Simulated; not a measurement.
The reference is VO₂ in the rutile structure (space group P4_2/mnm, No. 136; a = 4.584 Å, c = 2.839 Å; ferromagnetic).

(Cell as relaxed with PBE.)

Levels (PAW): PBE (420 eV, no spin-orbit coupling); r2SCAN (500 eV, spin-orbit coupling left out).

Each level relaxes its own structure.

```tsv
base	PBE	r2SCAN
volume per atom	9.94 Å³	9.72 Å³
lattice parameter a	4.584 Å	4.540 Å
band gap	zero	zero
largest site moment	0.83 μB	0.89 μB
```

Perturbation: the non-magnetic state is imposed and the cell is relaxed again.

```tsv
quantity	PBE	r2SCAN
energy relative to the base (σ→0) (to 0.01 eV only: unlike meshes or grids)	+0.03 eV/atom	…
shortest interatomic distance	1.912 Å	…
```

Question: Given the PBE results, estimate those of r2SCAN.

Answer: 
- energy relative to the base (σ→0) (to 0.01 eV only: unlike meshes or grids), r2SCAN: +0.07 eV/atom
- shortest interatomic distance, r2SCAN: 1.900 Å

PBE's energy relative to the base lies 0.04 eV/atom below r2SCAN's; PBE's shortest interatomic distance lies 0.012 Å above r2SCAN's (0.6 %). Neither level is exact; r2SCAN is the comparison here, not a measurement.

Other magnetic orders, which the real material may have, were not ruled out. Whether these cells are dynamically stable was not tested. No Hubbard U is applied, and correlation can decide whether such a compound is a metal. Spin-polarised in the final run: PBE base and r2SCAN base; the other runs are not.
